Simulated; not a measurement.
Base system: MgTe in the zinc blende structure (space group F-43m, No. 216; a = 6.5094 Å). Axes: x, y, z lie along the cube axes.

Method: PBE/PAW, spin-orbit coupling left out.

Before the change:

```
Item                                 Value
---------------------  -------------------
Gap character                  direct at Γ
Band gap                           2.33 eV
Valence-band top at Γ  0.00, 0.00, 0.00 eV
```

It is then changed as follows: tensor shear ε_xy = +1.14 % (engineering shear γ = 0.0228), atoms relaxed at fixed cell.

**Question.** What happens to the gap character, band gap, valence-band top at Γ, stress and energy relative to the base?

**Answer.** The gap character remains direct at Γ; the band gap shrinks by 0.07 eV (2.33 eV → 2.26 eV); the valence-band top at Γ (three highest levels, from the VBM) goes from 0.00, 0.00, 0.00 eV to 0.00, -0.07, -0.13 eV; the stress (xx, yy, zz, yz, xz, xy; compression positive) amounts to (-0.01, -0.01, -0.01, 0.00, 0.00, -0.40) GPa; the energy increases by 1.0 meV/atom.

Spin-orbit coupling, missing from the scalar runs, can matter with Te. The cells carry an imposed strain or load. Whether these cells are dynamically stable was not tested. k-point labels follow each cell's own Brillouin zone.
